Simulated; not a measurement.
## Quick settings and what they miss: a (001) slab of HgTe (cut from a parent of space group no. 216; 4 atoms in the cell)

Self-consistent single point.

```
HgTe
1.0
    4.65274     0.00000     0.00000
   -4.65274     4.65274     0.00000
    0.00000     0.00000    18.93500
Hg Te
2 2
Direct
  0.00372   0.01089   0.62864
  0.99279   0.49115   0.45859
  0.49623   0.49993   0.54441
  0.50726   0.99803   0.36835
```

Method of the run: LDA (PW92), harder PAW files (source: dft) made with PBE (plane waves).

Base settings: basis.ecutwfc = 690 eV; kpoints.mp_grid.grid = 9 6 1; hamiltonian.xc = lda; hamiltonian.pseudopotentials = {kind: paw, source: dft}; scf.occupations.method = methfessel_paxton; scf.occupations.width = 0.136 eV.

Tight run (finer mesh or higher cutoff; not a proven limit): basis.ecutwfc: 690 eV → 965 eV; kpoints.mp_grid.grid: 9 6 1 → 13 9 1; scf.convergence.dr2_threshold: default (1e-07 eV) → 1e-09 eV. It gave Fermi level (on the code's own zero) -0.52 eV; pressure averaged over the cell with its vacuum -1.08 GPa; largest force (vector length) 1.109 eV/Å.

Quick runs, as changes from the base:
- A: the base itself
- B: basis.ecutwfc: 690 eV → 415 eV; kpoints.mp_grid.grid: 9 6 1 → 3 3 1
- C: kpoints.mp_grid.grid: 9 6 1 → 4 4 1; scf.convergence.dr2_threshold: default (1e-07 eV) → 0.0001 eV
- D: basis.ecutwfc: 690 eV → 550 eV; kpoints.mp_grid.grid: 9 6 1 → 2 2 1; scf.occupations.width: 0.136 eV → 0.272 eV
- E: basis.ecutwfc: 690 eV → 345 eV; kpoints.mp_grid.grid: 9 6 1 → 4 4 1; scf.occupations.width: 0.136 eV → 0.2 eV
- F: basis.ecutwfc: 690 eV → 345 eV; kpoints.mp_grid.grid: 9 6 1 → 8 8 1; scf.convergence.dr2_threshold: default (1e-07 eV) → 0.001 eV

Energies are extrapolated to zero smearing width, which holds to low order in the width alone.

The count of work is k-points × plane waves × bands × iterations; it is no time. 

The starting cell comes from a database of computed structures (which also holds hypothetical and non-ambient phases and stackings), without a prior relaxation at this level. The slab is cut from that crystal, and its faces are unrelaxed. Its atoms were displaced at random. Spin polarisation is off, though cut faces can carry moments; the slab shows no gap. The two faces of this cut differ, and no dipole correction was used. In the base run, forces exceed 1 eV/Å.

```csv
run,energy less tight (meV/atom),largest miss in a force vector (eV/Å),count of work / tight
A,0.5,0.008,0.26
B,1243.7,0.086,0.025
C,7.8,0.029,0.073
D,178.7,0.192,0.029
E,6149.3,0.116,0.031
F,6132.4,0.136,0.061
```

Among the runs at the tight run's level, the energy misses run from 0.5 to 6149.3 meV/atom.

Keys are those of the program.
